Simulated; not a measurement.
Given:

End structure of a constructed model of the (100) surface of bcc Fe, ferromagnetic, a pseudomorphic layer of Mn in the host's stacking (bottom of the slab: a bare face, its two planes held):

```xyz
7
Lattice="2.8307 0.0000 0.0000 0.0000 2.8307 0.0000 0.0000 0.0000 25.5000" Properties=species:S:1:pos:R:3 pbc="T T T"
Fe     1.4154     1.4154     8.2113
Fe     0.0000     0.0000     9.6267
Fe     1.4154     1.4154    11.0779
Fe     0.0000     0.0000    12.4867
Fe     1.4154     1.4154    13.9182
Fe     0.0000     0.0000    15.2886
Mn     1.4154     1.4154    16.7848
```

Slab: 7 atoms, 9.1 Å thick at the start (thin: gaps and levels are the slab's own); k 13x13x1, smearing 0.1 eV, dipole-corrected; 2 atoms held, the rest relaxed; start symmetry kept, larger cells not searched; spin-polarised, started and ending with the Mn moment parallel to those of Fe, about 17.3 μB a cell; other orders, such as Mn antiparallel to Fe or those that need a larger cell, are not compared and may lie lower; no spin-orbit, no U. It is one candidate, not shown to be the stable structure of the face.

Task: Give the work function of the top face at the level the program with PBE.

Result: 3.79 eV
